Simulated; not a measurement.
# Worked sum: formation energy of MgBi2Se3 (R-3m) from the elements

We look at the formation energy of MgBi2Se3 (R-3m) from the elements. Reaction: Mg (hcp) + 3 Se (P3₁21) + 2 Bi (R-3m) → MgBi2Se3 (R-3m). Negative: the products are lower in energy. The value is per atom of the solid.

MgBi2Se3 (R-3m), 6 atoms in the cell; this is a structure built by hand that this text hasn't matched to a measured one; metallic (partly filled levels) with PBE. Conventional cell: a = b = 3.836 Å, c = 34.729 Å, α = β = 90.00°, γ = 120.00°.

The program with PAW potentials; structures come from PBE+D3(BJ) relaxations, nuclei static, no net charge. The program runs with its default PAW set. Other levels take these structures. The lattices are those relaxed with PBE+D3(BJ), so at other levels the solids can be strained, which adds to the spread. Spin-orbit coupling is left out.

Total energies of the cells in eV, at zero smearing width. They compare only within one column; the weights balance every element.

```tsv
cell	atoms	weight	r2SCAN+D4	LDA
MgBi2Se3 (R-3m)	6	+2	-43186.78555	-42226.02968
Mg (hcp)	2	−1	-3852.86159	-3803.20682
Se (P3₁21)	3	−2	-16434.67718	-16149.75143
Bi (R-3m)	2	−2	-24822.39854	-24171.70937
```

r2SCAN+D4: 2 × (-43186.78555) − (-3852.86159) − 2 × (-16434.67718) − 2 × (-24822.39854) = -6.558 eV; dividing by 12 atoms gives -0.55 eV/atom.

LDA: 2 × (-42226.02968) − (-3803.20682) − 2 × (-16149.75143) − 2 × (-24171.70937) = -5.931 eV; dividing by 12 atoms gives -0.49 eV/atom.

What follows from the r2SCAN+D4 value: A formula unit of MgBi2Se3 has 6 atoms, so it forms with -0.5465 × 6 = -3.279 eV, or -316.4 kJ/mol at 96.485 kJ/mol per eV.
